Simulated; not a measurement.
Results of PBEsol (plane waves, PAW) for cubic perovskite TlCdF3.

Settings: plane-wave cutoff 520 eV, 8×8×8 k mesh, Fermi–Dirac smearing 0.01 eV, scalar-relativistic PAW data made under PBE.

Energies at three volumes about the minimum:

```csv
V (Å³/atom),E − E_lowest (meV/atom)
16.682,1.48
17.022,0.00
17.363,1.37
```

**Question.** Fit a parabola by hand: where is the minimum, what lattice constant follows, and what is the bulk modulus?

**Answer.** Slopes: (0.00 − 1.48)/(17.022 − 16.682) = -4.353 and (1.37 − 0.00)/(17.363 − 17.022) = 4.018 meV/Å³. Curvature E″ = 2 × (4.018 − (-4.353))/(17.363 − 16.682) = 24.584 meV/Å⁶. From the middle of the first interval, the slope vanishes at V0 = 16.8520 − (-4.353)/24.584 = 17.029 Å³/atom. B = V0 E″ = 17.029 × 24.584 meV/Å³ × 0.1602 GPa per meV/Å³ = 67.1 GPa. With 5 atoms in the cube, a = (5 × 17.029)^(1/3) = 4.399 Å. The full Birch–Murnaghan fit to all volumes gives V0 = 17.022 Å³/atom and B0 = 67.0 GPa.
